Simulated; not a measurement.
## Point defects in CdSiP2

The reference is a 16-atom supercell of CdSiP$_{2}$ in the chalcopyrite structure (space group I-42d, No. 122) at its relaxed geometry.

```yaml
crystal:
  lattice:
    - [-5.64411, 5.64411, 0.00000]
    - [2.82205, 2.82205, 5.24998]
    - [2.82205, 2.82205, -5.24998]
  atoms:
    - { symbol: Cd, position: [0.25000, 0.50000, 0.00000] }
    - { symbol: Cd, position: [0.75000, 0.00000, 0.50000] }
    - { symbol: Cd, position: [0.00000, 0.00000, 0.00000] }
    - { symbol: Cd, position: [0.50000, 0.50000, 0.50000] }
    - { symbol: Si, position: [0.75000, 0.50000, 0.00000] }
    - { symbol: Si, position: [0.25000, 0.00000, 0.50000] }
    - { symbol: Si, position: [0.00000, 0.50000, 0.50000] }
    - { symbol: Si, position: [0.50000, 0.00000, 0.00000] }
    - { symbol: P, position: [0.02134, 0.14634, 0.39634] }
    - { symbol: P, position: [0.52134, 0.64634, 0.89634] }
    - { symbol: P, position: [0.97866, 0.60366, 0.85366] }
    - { symbol: P, position: [0.47866, 0.10366, 0.35366] }
    - { symbol: P, position: [0.77134, 0.60366, 0.35366] }
    - { symbol: P, position: [0.27134, 0.10366, 0.85366] }
    - { symbol: P, position: [0.22866, 0.64634, 0.39634] }
    - { symbol: P, position: [0.72866, 0.14634, 0.89634] }
```

One neutral defect a cell, atoms relaxed at fixed cell.

All numbers come from Kohn–Sham DFT with the PBEsol functional, run with PAW and 420 eV plane waves, scalar-relativistic without spin-orbit coupling.

| variant | largest displacement of a host atom from its site in the perfect cell | pressure |
|---|---|---|
| perfect supercell | – | 0.0 GPa |
| Bi on a P site, symmetric start | 0.47 Å | 4.6 GPa |
| Cd interstitial (started 2.20 Å from the nearest host atom) | 1.33 Å | 4.6 GPa |
| Si vacancy, symmetric start | 0.97 Å | -4.0 GPa |
| Si on a P site (antisite) | 0.05 Å | 1.0 GPa |
| H interstitial (started 2.25 Å from the nearest host atom), symmetric start | 0.24 Å | 0.7 GPa |

The magnetic state is the one reached from the starting moments; the real material's order can differ, and small cells can't hold many antiferromagnetic ones. In so small a cell the defect repeats every few ångströms: this is an ordered compound, not a dilute defect. The mesh was chosen for an insulator and is coarse for the gapless case. Defects with a symmetric start kept the site's symmetry and may sit on a saddle; the others started slightly shaken. Starting moments died away, wholly or in part, for Bi on a P site, Cd interstitial (started 2.20 Å from the nearest host atom), Si vacancy and H interstitial (started 2.25 Å from the nearest host atom); another magnetic solution may exist.
